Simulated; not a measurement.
## Mg3Sb2: element substitutions

Start from Mg$_{3}$Sb$_{2}$ (space group P-3m1, No. 164; a = 4.596 Å, c = 7.272 Å).

Each row replaces one element on all its sites; cell and atoms are relaxed.

Computed with plane-wave PAW DFT at the PBE level (unnamed code 420 eV), scalar-relativistic without spin-orbit coupling, earlier PAW set.

```tsv
variant	shortest interatomic distance	c/a ratio
base	5.380 bohr	1.582
Mg → Ta	5.324 bohr	1.727
Sb → Fe	4.826 bohr	1.260
Mg → Be	4.544 bohr	1.728
```

The magnetic state is the one reached from the starting moments; the real material's order can differ, and small cells can't hold many antiferromagnetic ones. Stability against distortions was not tested. As relaxed here, Ta3Sb2, Mg3Fe2 and Be3Sb2 are hypothetical phases, not in the database extracts checked. Spin-polarised in the final run: Mg3Fe2; the other runs are not. An odd electron count without spin: Ta3Sb2. Mg3Fe2 changed shape or symmetry markedly on relaxing and may have left the parent's structure type. Ta3Sb2 has a high density of states at the Fermi level and may be magnetic at this level.
